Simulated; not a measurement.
Variants of one calculation on ZnO (P6_3mc, 4 atoms in the cell)

```xyz
4
Lattice="3.2623 0.0000 0.0000 -1.6311 2.8252 0.0000 0.0000 0.0000 5.2623" Properties=species:S:1:pos:R:3 pbc="T T T"
Zn     1.6311     0.9417     2.6342
Zn     0.0000     1.8835     0.0031
O      1.6311     0.9417     4.6293
O      0.0000     1.8835     1.9982
```

Base run A: PBE0, default PAW files made with PBE, self-consistent single point.

Its settings: basis.ecutwfc = 420 eV; kpoints.mp_grid.grid = 6 6 3; hamiltonian.xc = pbe0; hamiltonian.pseudopotentials = {kind: paw} (the program's default PAW files); scf.occupations.method = fixed.

The starting cell comes from a database of computed structures (which also holds hypothetical and non-ambient phases and stackings), without a prior relaxation at this level. Its lattice was rescaled by a random factor within 2.5 % of one. The program's pressure includes its estimate of the finite-basis (Pulay) stress.

ΔF is the free energy per atom less that of run A. A dash stands where there is no value to compare (another energy zero or no entropy term, no result, no spin, no clean gap, or a mesh too coarse for one). Absolute energies have different zeros for different potentials, functionals, Hubbard and dispersion terms and are not compared across them.

These are the values that this program gave, and no reference. The shifted mesh of run D breaks the hexagonal symmetry, so its unequal in-plane stresses and its in-plane forces are artefacts of the mesh.

```tsv
run	change	ΔF (meV/atom)	pressure (GPa)	largest force (eV/Å)	gap on the mesh (eV)	k-points
A	base	0.00	-2.36	0.014	3.158	14
B	hamiltonian.xc: pbe0 → pbe [PBE]	–	2.20	0.004	0.767	14
C	hamiltonian.xc: pbe0 → hse06 [HSE06]	–	-2.12	0.015	2.472	14
D	kpoints.mp_grid.grid: 6 6 3 → 3 3 2; kpoints.mp_grid.shift: default → 0.5 0.5 0.5	-8.0	-2.43	0.026	5.630	4
E	scf.convergence.dr2_threshold: default (1e-07 eV) → 1e-06 eV	0.00	-2.35	0.014	3.158	14
F	scf.mixing.algorithm: default (the program chose MSR1) → broyden; scf.mixing.beta: default → 0.9	0.00	-2.36	0.014	3.158	14
G	scf.self_checks: default → high	0.00	-2.36	0.014	3.158	14
```

Run D against A: The free energy falls by 8.0 meV/atom, the pressure stays near -2.43 GPa while the xx stress (positive for compression) goes from -2.28 to -2.78 GPa, the largest force goes from 0.014 to 0.026 eV/Å and the gap on the mesh goes from 3.158 to 5.630 eV. The band gap itself doesn't open: the shifted mesh leaves out Γ, where both band edges lie.

Run F against A: The free energy stays essentially unchanged (within 1 meV/atom), the pressure stays at -2.36 GPa, the largest force stays at 0.014 eV/Å and the gap on the mesh stays at 3.158 eV.

Run C against A: The pressure goes from -2.36 to -2.12 GPa, the largest force hardly changes (0.014 to 0.015 eV/Å) and the gap on the mesh goes from 3.158 to 2.472 eV.

Keys are those of the program.
